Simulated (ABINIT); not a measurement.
Input and output of a self-consistent single point for NaBr (Fm-3m, 2 atoms in the cell) (ABINIT).

Computed with PBE, spin-orbit coupling, PAW (JTH v2.0 PBE PAW) (plane waves; ABINIT).

```
CELL_PARAMETERS angstrom
      0.00000     2.96450     2.96450
      2.96450     0.00000     2.96450
      2.96450     2.96450     0.00000
ATOMIC_POSITIONS crystal
  Na 0.00000 0.00000 0.00000
  Br 0.50000 0.50000 0.50000
```

Reference input (self-consistent single point, DFT, PBE, plane waves, PAW (JTH v2.0 PBE PAW)): pseudos = [Na.GGA_PBE-JTH.xml, Br.GGA_PBE-JTH.xml]; ecut = 816 eV; pawecutdg = 1633 eV; pawxcdev = 0; occopt = 3; tsmear = 0.01 eV; ngkpt = 5 5 5; nshiftk = 1; shiftk = 0 0 0; potentials = JTH v2.0 PBE PAW; nband = 13; kptopt = 1. This run's input differs from it in these lines:

```diff
@@ -18,6 +18,8 @@
 pawxcdev 0
+nspinor 2
+nspden 1
 occopt 3
 tsmear 0.01 eV
-nband 13
-kptopt 1
+nband 28
+kptopt 4
 ngkpt 5 5 5
```

The program printed (abridged):

```
--- !BeginCycle
solver: {iscf: 17, nstep: 50, nline: 4, wfoptalg: 10, }
tolerances: {tolvrs: 1.00E-11, }
...

     iter   Etot(hartree)      deltaE(h)  residm     nres2
 ETOT  1  -61.631779936265    -6.163E+01 1.018E+00 3.099E+00
 ETOT  2  -61.829620990910    -1.978E-01 5.146E-03 1.354E+00
 ETOT  3  -61.828722895821     8.981E-04 6.440E-03 3.335E-01
 ETOT  4  -61.828680270612     4.263E-05 3.439E-04 2.278E-02
 ETOT  5  -61.828748064126    -6.779E-05 1.257E-05 1.558E-03
   [... 3 lines left out ...]
 ETOT  9  -61.828752470753     1.043E-10 6.616E-06 2.460E-09
 ETOT 10  -61.828752470750     2.487E-12 2.169E-06 1.103E-09
 ETOT 11  -61.828752470749     1.549E-12 6.957E-06 3.200E-11
 ETOT 12  -61.828752470746     2.558E-12 2.340E-06 8.602E-12
 At SCF step   12       nres2   =  8.60E-12 < tolvrs=  1.00E-11 =>converged.

 Cartesian components of stress tensor (hartree/bohr^3)
  sigma(1 1)= -3.67523080E-05  sigma(3 2)=  0.00000000E+00
  sigma(2 2)= -3.67523080E-05  sigma(3 1)=  0.00000000E+00
  sigma(3 3)= -3.67523080E-05  sigma(2 1)=  0.00000000E+00

 ----iterations are completed or convergence reached----

 reduced coordinates (array xred) for    2 atoms
       0.000000000000      0.000000000000      0.000000000000
       0.500000000000      0.500000000000      0.500000000000
 cartesian forces (eV/Angstrom) at end:
    1     -0.00000000000000    -0.00000000000000    -0.00000000000000
    2     -0.00000000000000    -0.00000000000000    -0.00000000000000
 frms,max,avg= 0.0000000E+00 0.0000000E+00   0.000E+00  0.000E+00  0.000E+00 e/A
   [... lines left out ...]
 Fermi (or HOMO) energy (hartree) =   0.02876   Average Vxc (hartree)=  -0.29697
   [... lines left out ...]
'-kT*entropy'       :  2.50878584706553E-16
total_energy        : -6.18287519766934E+01
total_energy_eV     : -1.68244590362254E+03
...

-Cartesian components of stress tensor (GPa)         [Pressure=  1.0813E+00 GPa]
- sigma(1 1)= -1.08129005E+00  sigma(3 2)=  0.00000000E+00
- sigma(2 2)= -1.08129005E+00  sigma(3 1)=  0.00000000E+00
- sigma(3 3)= -1.08129005E+00  sigma(2 1)=  0.00000000E+00

 Calculation completed.
```

The run converged in 12 iterations. Against the reference run the pressure moves little (1.07 to 1.08 GPa) and the gap on the mesh goes from 4.213 to 4.044 eV.

The starting cell comes from a database of computed structures (which also holds hypothetical and non-ambient phases and stackings), without a prior relaxation at this level. Its lattice was rescaled by a random factor within 2.5 % of one.

Cost on one core of a shared machine: roughly 70 s.
